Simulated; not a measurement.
## KMgF3 with two functionals, pressure 0.3 GPa

Start from KMgF$_{3}$ in the cubic perovskite structure (space group Pm-3m, No. 221; a = 4.0543 Å).

(Cell as relaxed with PBE.)

Levels (PAW): PBE (420 eV, without spin-orbit coupling); PBEsol (420 eV, scalar-relativistic without spin-orbit coupling).

Each level relaxes its own structure.

| base | PBE | PBEsol |
|---|---|---|
| volume per atom | 13.33 Å³ | 12.72 Å³ |
| lattice parameter a | 4.054 Å | 3.991 Å |
| band gap | 6.96 eV | 7.12 eV |

It is then changed as follows: cell and atoms relaxed at a pressure of 0.3 GPa.

```
quantity                    PBE          PBEsol
---------------  --------------  --------------
band gap                6.99 eV         7.15 eV
volume per atom        13.27 Å³        12.67 Å³
electron mass    0.52 mₑ (at Γ)  0.51 mₑ (at Γ)
```

PBE's band gap lies 0.154 eV below PBEsol's; PBE's volume per atom lies 0.60 Å³ above PBEsol's (4.8 %). Neither level is exact; PBEsol is the comparison here, not a measurement.

Load acts through the strain it causes; cell and atoms are relaxed under it. Effective masses come from finite differences of ±0.01 Å⁻¹. Stability against distortions was not tested.
